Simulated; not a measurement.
This concerns the energy of configuration A over configuration B. The value is E(A) − E(B).

Cell A: a slab of W (bcc, Im-3m) cut along (110), 16 atoms, rectangular cell of 3.18 × 4.50 Å (14.3 Å²), symmetry Pmm2 within 0.02 Å, 15.4 Å thick under 16 Å of vacuum, in-plane vectors held at the crystal's; planes from bottom to top: W2 × 6 | FeW × 2, its two faces unlike (dipole correction applied); added, foreign or displaced atoms, within the planes: Fe bound to 10 W at 2.49–3.06 Å; Fe bound to 6 W at 2.51–2.76 Å; spin state with PBE: moments up on 1 and down on 1 atoms, net moment 0.1 μB a cell, k-point mesh 15×10×1.
```
CELL_PARAMETERS angstrom
      3.18370     0.00000     0.00000
      0.00000     4.50244     0.00000
      0.00000     0.00000    31.46587
ATOMIC_POSITIONS crystal
  W  0.00000 0.00000 0.25726
  W  0.50000 0.50000 0.25730
  W  0.50000 0.00000 0.32628
  W  0.00000 0.50000 0.32621
  W  0.00000 0.00000 0.39800
  W  0.50000 0.50000 0.39810
  W  0.50000 0.00000 0.46965
  W  0.00000 0.50000 0.46952
  W  0.00000 0.00000 0.54112
  W  0.50000 0.50000 0.54110
  W  0.50000 0.00000 0.61197
  W  0.00000 0.50000 0.61261
  Fe 0.00000 0.00000 0.67857
  W  0.50000 0.50000 0.68364
  W  0.50000 0.00000 0.73933
  Fe 0.00000 0.50000 0.74516
```
Directions of the spins with PBE, in the order of the atoms (0 for none): 0 0 0 0 0 0 0 0 0 0 0 0 + 0 0 -.

Cell B: a stack of composition Fe2W14 built on W (bcc, Im-3m) (110), with 14 atoms on that crystal's sites, 16 atoms, rectangular cell of 3.18 × 4.50 Å (14.3 Å²), symmetry Cmm2 within 0.02 Å, 15.4 Å thick under 16 Å of vacuum, in-plane vectors held at the crystal's, which may strain the added film; planes from bottom to top: W2 × 7 | Fe2, its two faces unlike (dipole correction applied); spin state with PBE: parallel moments, net moment 4.7 μB a cell, k-point mesh 15×10×1.
```xyz
16
Lattice="3.1837 0.0000 0.0000 0.0000 4.5024 0.0000 0.0000 0.0000 31.4659" Properties=species:S:1:pos:R:3 pbc="T T T"
W      0.0000     0.0000     8.0693
W      1.5919     2.2512     8.0693
W      1.5919     0.0000    10.2392
W      0.0000     2.2512    10.2392
W      0.0000     0.0000    12.4979
W      1.5919     2.2512    12.4979
W      1.5919     0.0000    14.7496
W      0.0000     2.2512    14.7496
W      0.0000     0.0000    16.9995
W      1.5919     2.2512    16.9995
W      1.5919     0.0000    19.2449
W      0.0000     2.2512    19.2449
W      0.0000     0.0000    21.5035
W      1.5919     2.2512    21.5035
Fe     1.5919     0.0000    23.4375
Fe     0.0000     2.2512    23.4375
```

All numbers come from an electronic-structure code, plane waves with PAW, the program's default PAW set, cutoff 420 eV. The structures are at rest with PBE, within the held lattices. Neutral cells; Fermi-Dirac smearing of at most 0.10 eV in the solids, energies taken to zero width. A dispersion term (D3(BJ), or D4 for r2SCAN) was computed beside these levels and is taken off wherever the name lacks it. Space groups of crystals are read within 0.01 Å. No zero-point or thermal terms. The structures are the rest points that the relaxations reached, not proven lowest. Spin-orbit coupling is left out. Spin states are those reached from the starting moments, not proven ground states. No correction for cell size. Cell A has symmetry Pmm2 within 0.02 Å and got no random move, so less symmetric positions, which may lie lower, weren't tried. Cell B has symmetry Cmm2 within 0.02 Å and got no random move, so less symmetric positions, which may lie lower, weren't tried.

**Question.** What is the computed value (PBE)?

**Answer.** 0.88 eV for A less B, so B lies lower.
